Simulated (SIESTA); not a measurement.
**Short convergence ladders for TiC (I4mm, 2 atoms in the cell)**

```
CELL_PARAMETERS angstrom
      0.00000     2.15850     2.15850
      2.15850     0.00000     2.15850
      2.15850     2.15850     0.00000
ATOMIC_POSITIONS crystal
  Ti 0.01158 0.01158 0.98842
  C  0.50000 0.50000 0.50000
```

Base method: GGA PBE, numerical atomic orbitals TZP, PseudoDojo PBE standard norm-conserving potentials (rewritten from UPF to PSML) run with SIESTA 5.4.2.

Base settings: XC.functional = GGA; XC.authors = PBE; potentials = PseudoDojo PBE standard; PAO.BasisSize = TZP; PAO.EnergyShift = 0.005 Ry; MeshCutoff = 300 Ry; kgrid.MonkhorstPack = 6 6 6; OccupationFunction = FD; ElectronicTemperature = 0.1 eV; MaxSCFIterations = 150.

**The k-point mesh**

The second cell is the first with its lattice scaled by 0.98.

Only quantities that move along the ladder and can be compared are tabulated.

```tsv
kgrid.MonkhorstPack	free energy less the last step's (meV/atom)	energy of the compressed cell less the first (meV/atom)	pressure (GPa)	largest difference of a force vector from the last step's (eV/Å)
2 2 2	728.14	94.37	16.12	0.075
4 4 4	25.68	35.87	1.58	0.058
6 6 6	3.89	38.63	2.07	0.050
7 7 7	1.97	38.72	2.11	0.017
9 9 9	0.76	38.69	2.09	0.005
11 11 11	-0.02	38.68	2.08	0.003
14 14 14	-0.03	38.63	2.07	0.001
15 15 15	0.00	38.64	2.07	0.000
```

Coarsest kgrid.MonkhorstPack that holds the forces within 0.02 eV/Å of the last step, with all finer ones: 7 7 7; the step before is off by 0.050 eV/Å.

Coarsest kgrid.MonkhorstPack that holds the energy of the compressed cell less the first within 1 meV/atom of the last step, with all finer ones: 6 6 6; the step before is off by 2.8 meV/atom.

Coarsest kgrid.MonkhorstPack that holds the free energy within 0.5 meV/atom of the last step, with all finer ones: 11 11 11; the step before is off by 0.76 meV/atom.

The energy difference between the two cells stays within 1 meV/atom of the last step's from 6 6 6 on, the total only from 9 9 9 on: much of the error is common to both cells and cancels.

**The k-point mesh at a smearing width of 0.05 eV**

In this ladder: ElectronicTemperature = 0.05 eV.

Only quantities that move along the ladder and can be compared are tabulated.

```csv
kgrid.MonkhorstPack,free energy less the last step's (meV/atom),pressure (GPa),largest difference of a force vector from the last step's (eV/Å)
5 5 5,16.07,2.22,0.200
6 6 6,4.85,2.02,0.069
7 7 7,2.72,2.07,0.035
10 10 10,0.54,2.07,0.005
14 14 14,0.14,2.04,0.001
17 17 17,0.12,2.05,0.001
26 26 26,0.00,2.04,0.000
```

Coarsest kgrid.MonkhorstPack that holds the pressure within 0.05 GPa of the last step, with all finer ones: 6 6 6; the step before is off by 0.17 GPa.

Coarsest kgrid.MonkhorstPack that holds the free energy within 0.5 meV/atom of the last step, with all finer ones: 14 14 14; the step before is off by 0.54 meV/atom.

Coarsest kgrid.MonkhorstPack that holds the forces within 0.01 eV/Å of the last step, with all finer ones: 10 10 10; the step before is off by 0.035 eV/Å.

**The width of Gaussian smearing**

In this ladder: kgrid.MonkhorstPack = 10 10 10; OccupationFunction = MP; OccupationMPOrder = 0.

Narrow widths need finer meshes than wide ones, so the last steps can hold mesh noise.

Only quantities that move along the ladder and can be compared are tabulated; pressure and forces are left out, as mesh noise rules them at narrow widths.

| ElectronicTemperature | free energy less the last step's (meV/atom) |
|---|---|
| 1 eV | -47.92 |
| 0.5 eV | -9.81 |
| 0.3 eV | -3.16 |
| 0.1 eV | 0.00 |

Widest ElectronicTemperature that holds the free energy within 5 meV/atom: not settled: the last two steps still differ by 3.2 meV/atom, over half the tolerance, so the ladder does not show it.

On the base run: the starting cell has typed, rounded lattice constants, without a prior relaxation at this level. Its lattice was rescaled by up to half a per cent. One atom was moved a little off its site on purpose. Spin polarisation is off. Values carry the incompleteness of an atom-centred basis. Without a gap this mesh is coarse (it stands for a supercell whose shortest vector is 18 Å).

Left out of this page: 2 runs of the series outside the window shown, repeating another row's setting, or not comparable.
